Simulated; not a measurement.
Formation energy of the localised charge states of Nb on the Zr site in metastable polar orthorhombic ZrO2 (start: the Zr site; 96-site cell, 2×2×2 shifted sampling) against the Fermi level, O-rich (Δμ(Zr) = -10.19 eV, Δμ(Nb) = -9.27 eV, bounded by Nb2O5 (C2/c); only phases computed here count, gases as isolated molecules at 0 K). The numbers are results of PBE, PAW (plane waves to 420 eV), not measurements.

Charges with a result: +2, +1, 0, −1. Others weren't obtained, and one of them could lie lower, also by skipping a charge.

Details: 96-site cell; 2×2×2 shifted k-points; charged states image-corrected; energies good to tenths of an eV; flagged in the runs: a host whose relaxation on this sampling wasn't shown to rest, a strain field that reaches the edge of the cell.

Left out: charge +2 (carrier in host band states).

```
E_F − E_VBM (eV)  q = +1  q = 0  q = −1
----------------  ------  -----  ------
0.00               -0.65   2.40    5.69
0.42               -0.23   2.40    5.27
0.85                0.20   2.40    4.84
1.27                0.62   2.40    4.42
1.70                1.05   2.40    3.99
2.12                1.47   2.40    3.57
2.55                1.90   2.40    3.14
2.98                2.32   2.40    2.72
3.40                2.75   2.40    2.29
```

Crossings of the lowest lines: (+1/0) at 3.05 eV; (0/−1) at 3.29 eV.
